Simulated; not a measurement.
H2O on the 1x1 (100) surface of rock-salt TiC (cut with top plane C + Ti), one in a 2x2 cell, started at the site 'bridge C-Ti (span 2.2 Å)'

Host crystal: rock-salt TiC, a metal or without a clear band gap (PBE).

All values below come from PBE (plane waves to 420 eV, PAW).

Slab: 35 atoms, 6.6 Å thick at the start under the adsorbate (thin: gaps and levels are the slab's own); k 5x5x1, smearing 0.1 eV, dipole-corrected; 16 atoms held, the rest relaxed; no symmetry held; no spin, no spin-orbit, no U, no dispersion correction. At the end it is bonded to Ti. In PBE it is, or lies within 0.03 eV of, the lowest of the starts that converged.

```yaml
adsorption energy against H2O(g): -432 meV
work_function_of_the_top_face: 4.08 eV
change_of_the_work_function: -0.37 eV
change_of_the_step_from_the_bottom_to_the_top_vacuum_level_against_the_clean_slab: -0.37 eV
energy_released_by_relaxation: 0.51 eV
height of the binding atom over the mean of the host atoms within 0.3 Å of the top one: 2.357 Å
nearest_host_atoms_of_the_binding_atom: Ti at 2.37 Å, C at 3.04 Å, C at 3.07 Å
largest_move_of_a_host_atom: 0.07 Å
note: in the relaxation the adsorbate left its starting site by 0.9 Å
cost: very roughly 21 core-minutes
```

A negative adsorption energy means that the adsorbate is more stable on the surface than in its reference.
